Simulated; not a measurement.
The parent structure is CsSnI3 in the cubic perovskite structure (space group Pm-3m, No. 221; a = 6.271 Å). Axes: x, y, z lie along the cube axes.

Calculations: PBE (PAW; 420 eV plane waves; no SOC).

Modification: uniaxial strain ε_zz = −1.80 %, all other strain components held at zero, atoms relaxed at fixed cell.

Question: Predict the stress tensor and what it implies for the stiffness.

Answer: Stress of the strained cell less that of the base (GPa, compression positive):
```
   0.10    0.00    0.00
   0.00    0.10    0.00
   0.00    0.00    0.74
```

Then −Δσ_ii/ε with ε = -0.0180 gives secant stiffness values (nonlinear terms included at this strain): C33 ≈ 41 GPa.

Whether these cells are dynamically stable was not tested. Many cubic perovskites are stable only at high temperature; tilts and polar distortions were not tested.
